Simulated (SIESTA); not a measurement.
Input and output of a relaxation of cell and atoms for ZrSe2 (P-3m1, 3 atoms in the cell) (SIESTA).

Level of theory: GGA PBE, numerical atomic orbitals DZP, PseudoDojo PBE standard norm-conserving potentials (rewritten from UPF to PSML) (SIESTA 5.4.2).

```yaml
crystal:
  lattice:
    - [3.74293, 0.00000, 0.00000]
    - [-1.87146, 3.24147, 0.00000]
    - [0.00000, 0.00000, 6.28535]
  atoms:
    - { symbol: Zr, position: [0.00000, 0.00000, 0.00000] }
    - { symbol: Se, position: [0.66667, 0.33333, 0.75588] }
    - { symbol: Se, position: [0.33333, 0.66667, 0.24412] }
```

Reference input (self-consistent single point, DFT, GGA PBE, numerical atomic orbitals DZP, PseudoDojo PBE standard norm-conserving potentials (rewritten from UPF to PSML)): XC.functional = GGA; XC.authors = PBE; potentials = PseudoDojo PBE standard; PAO.BasisSize = DZP; PAO.EnergyShift = 0.01 Ry; MeshCutoff = 300 Ry; kgrid.MonkhorstPack = 8 8 4; OccupationFunction = FD; ElectronicTemperature = 0.05 eV; MaxSCFIterations = 150; SCF.Mixer.Method = Pulay; SCF.Mixer.Weight = 0.25. This run's input differs from it in these lines:

```diff
@@ -42,2 +42,7 @@
 Diag.ParallelOverK           true
+MD.TypeOfRun                 Broyden
+MD.Steps                     40
+MD.MaxForceTol               0.02 eV/Ang
+MD.VariableCell              true
+MD.MaxStressTol              0.05 GPa
 WriteForces                  true
```

The program printed (abridged):

```
        iscf     Eharris(eV)        E_KS(eV)     FreeEng(eV)     dDmax    Ef(eV) dHmax(eV)
   scf:    1    -7969.906747    -7973.759387    -7973.759388  1.590945 -4.091258  8.020226
   scf:    2    -7975.828606    -7975.591396    -7975.592130  0.139156 -4.367095  1.080085
   scf:    3    -7975.683831    -7975.644762    -7975.645370  0.033213 -4.409262  0.840480
   scf:    4    -7975.683149    -7975.670525    -7975.671504  0.042096 -4.522784  0.184249
   scf:    5    -7975.660517    -7975.668959    -7975.669547  0.009233 -4.516477  0.292631
   [... 2 lines left out ...]
   scf:    8    -7975.672405    -7975.672431    -7975.673200  0.000927 -4.520046  0.004729
   scf:    9    -7975.672439    -7975.672435    -7975.673201  0.000144 -4.519841  0.001056
   scf:   10    -7975.672433    -7975.672434    -7975.673201  0.000029 -4.519887  0.000380
   scf:   11    -7975.672435    -7975.672435    -7975.673201  0.000008 -4.519874  0.000021
SCF Convergence by DM+H criterion
max |DM_out - DM_in|         :     0.0000076640
max |H_out - H_in|      (eV) :     0.0000209348
SCF cycle converged after 11 iterations

Using DM_out to compute the final energy and forces

siesta: E_KS(eV) =            -7975.6724

siesta: E_KS - E_eggbox =     -7975.6724

siesta: Atomic forces (eV/Ang):
     1   -0.000000   -0.000000    0.000000
     2    0.000228   -0.000130   -1.234960
     3   -0.000228    0.000130    1.234960
   Tot   -0.000000   -0.000000   -0.000000
   Max    1.234960
   Res    0.582166    sqrt( Sum f_i^2 / 3N )
   Max    1.234960    constrained

Stress tensor Voigt[x,y,z,yz,xz,xy] (kbar):      -65.05      -64.25      -65.97       -0.01        0.01        0.69
(Free)E + p*V (eV/cell)    -7972.5751
Target enthalpy (eV/cell)    -7975.6732

   [... lines left out ...]
siesta: Pressure (static):         65.09084437  kBar
siesta: Pressure (total):         65.09084437  kBar
No target stress found, assuming hydrostatic MD.TargetPressure.
Target stress (kBar)
outcell: Cell volume (Ang**3)        :     78.1383
        iscf     Eharris(eV)        E_KS(eV)     FreeEng(eV)     dDmax    Ef(eV) dHmax(eV)
siesta: Pressure (static):         -0.08641402  kBar
siesta: Pressure (total):         -0.08641402  kBar
outcell: Cell volume (Ang**3)        :     78.1383
siesta: FreeEng =     -7975.818984
   [... lines left out ...]
siesta:     0.000092   -0.000082    0.000036
siesta:    -0.000082   -0.000003   -0.000021
siesta:     0.000036   -0.000021    0.000073

siesta: Cell volume =         78.138339 Ang**3

siesta: Pressure (static):
siesta:                Solid            Molecule  Units
siesta:          -0.00000059         -0.00000012  Ry/Bohr**3
siesta:          -0.00005394         -0.00001125  eV/Ang**3
siesta:          -0.08641402         -0.01802180  kBar
```

The run converged. 

Summary of the result:
```
Quantity                                                                                                       Result
------------------------------------------------  -------------------------------------------------------------------
Free energy E − TS                                                                                      -7975.8190 eV
Top of the valence band (on the code's own zero)                                                             -4.59 eV
Gap on the k-point mesh                                                                                       0.16 eV
Pressure                                                                                                    -0.01 GPa
Largest force (vector length)                                                                              0.004 eV/Å
Final cell                                        a = b = 3.8067 Å, c = 6.2342 Å, α = 89.97°, β = 90.03°, γ = 120.13°
Final volume per atom                                                                                        26.05 Å³
Relaxation steps                                                                                                   13
```

The starting cell comes from a database of computed structures (which also holds hypothetical and non-ambient phases and stackings), without a prior relaxation at this level. Its lattice was rescaled by a random factor within 2.5 % of one. Values carry the incompleteness of an atom-centred basis. ZrSe2 is layered and PBE was run without a dispersion correction, so the layer spacing, and with it c, is not reliable. The small departures of the angles from 90° and 120° are numerical noise, not a real distortion of the trigonal cell.

Cost on one core of a shared machine: roughly 4 min.
